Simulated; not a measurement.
Start of a relaxation of (GaP)7/(BeTe)7 zinc blende (110) superlattice on Si:

```yaml
crystal:
  lattice:
    - [3.86904, 0.00000, 0.00000]
    - [0.00000, 5.46735, 0.00000]
    - [0.00000, 0.00000, 28.05126]
  atoms:
    - { symbol: Ga, position: [0.00000, 0.00000, 0.00000] }
    - { symbol: P, position: [0.50000, 0.25000, 0.00000] }
    - { symbol: Ga, position: [0.50000, 0.50000, 0.06982] }
    - { symbol: P, position: [0.00000, 0.75000, 0.06982] }
    - { symbol: Ga, position: [0.00000, 0.00000, 0.13964] }
    - { symbol: P, position: [0.50000, 0.25000, 0.13964] }
    - { symbol: Ga, position: [0.50000, 0.50000, 0.20946] }
    - { symbol: P, position: [0.00000, 0.75000, 0.20946] }
    - { symbol: Ga, position: [0.00000, 0.00000, 0.27928] }
    - { symbol: P, position: [0.50000, 0.25000, 0.27928] }
    - { symbol: Ga, position: [0.50000, 0.50000, 0.34911] }
    - { symbol: P, position: [0.00000, 0.75000, 0.34911] }
    - { symbol: Ga, position: [0.00000, 0.00000, 0.41893] }
    - { symbol: P, position: [0.50000, 0.25000, 0.41893] }
    - { symbol: Be, position: [0.50000, 0.50000, 0.49036] }
    - { symbol: Te, position: [0.00000, 0.75000, 0.49036] }
    - { symbol: Be, position: [0.00000, 0.00000, 0.56339] }
    - { symbol: Te, position: [0.50000, 0.25000, 0.56339] }
    - { symbol: Be, position: [0.50000, 0.50000, 0.63643] }
    - { symbol: Te, position: [0.00000, 0.75000, 0.63643] }
    - { symbol: Be, position: [0.00000, 0.00000, 0.70946] }
    - { symbol: Te, position: [0.50000, 0.25000, 0.70946] }
    - { symbol: Be, position: [0.50000, 0.50000, 0.78250] }
    - { symbol: Te, position: [0.00000, 0.75000, 0.78250] }
    - { symbol: Be, position: [0.00000, 0.00000, 0.85554] }
    - { symbol: Te, position: [0.50000, 0.25000, 0.85554] }
    - { symbol: Be, position: [0.50000, 0.50000, 0.92857] }
    - { symbol: Te, position: [0.00000, 0.75000, 0.92857] }
```

These are PBE (plane waves to 420 eV, PAW) values and carry that method's errors. No spin–orbit coupling. Its k-point mesh 6×5×1, Fermi–Dirac width 0.01 eV.

Held fixed: cell quantities a, b, angles; free forces relaxed under 0.02 eV/Å.

Problem. What does it relax into, and how much energy is released?

Solution. The energy falls by 1.039 eV, and the end has space group Pmm2, which the start had and the run cannot lower.

```yaml
crystal:
  lattice:
    - [3.86904, 0.00000, 0.00000]
    - [0.00000, 5.46735, 0.00000]
    - [0.00000, 0.00000, 27.94891]
  atoms:
    - { symbol: Ga, position: [0.00000, 0.02728, 0.00375] }
    - { symbol: P, position: [0.50000, 0.27105, 0.99746] }
    - { symbol: Ga, position: [0.50000, 0.51238, 0.06854] }
    - { symbol: P, position: [0.00000, 0.76343, 0.07051] }
    - { symbol: Ga, position: [0.00000, 0.01388, 0.13999] }
    - { symbol: P, position: [0.50000, 0.26542, 0.13917] }
    - { symbol: Ga, position: [0.50000, 0.51301, 0.20946] }
    - { symbol: P, position: [0.00000, 0.76429, 0.20946] }
    - { symbol: Ga, position: [0.00000, 0.01388, 0.27894] }
    - { symbol: P, position: [0.50000, 0.26542, 0.27976] }
    - { symbol: Ga, position: [0.50000, 0.51238, 0.35038] }
    - { symbol: P, position: [0.00000, 0.76343, 0.34842] }
    - { symbol: Ga, position: [0.00000, 0.02728, 0.41517] }
    - { symbol: P, position: [0.50000, 0.27105, 0.42147] }
    - { symbol: Be, position: [0.50000, 0.47372, 0.48695] }
    - { symbol: Te, position: [0.00000, 0.73422, 0.49223] }
    - { symbol: Be, position: [0.00000, 0.98198, 0.56431] }
    - { symbol: Te, position: [0.50000, 0.23939, 0.56264] }
    - { symbol: Be, position: [0.50000, 0.48056, 0.63609] }
    - { symbol: Te, position: [0.00000, 0.73815, 0.63674] }
    - { symbol: Be, position: [0.00000, 0.98115, 0.70946] }
    - { symbol: Te, position: [0.50000, 0.23862, 0.70946] }
    - { symbol: Be, position: [0.50000, 0.48056, 0.78284] }
    - { symbol: Te, position: [0.00000, 0.73815, 0.78218] }
    - { symbol: Be, position: [0.00000, 0.98198, 0.85462] }
    - { symbol: Te, position: [0.50000, 0.23939, 0.85629] }
    - { symbol: Be, position: [0.50000, 0.47372, 0.93198] }
    - { symbol: Te, position: [0.00000, 0.73422, 0.92670] }
```
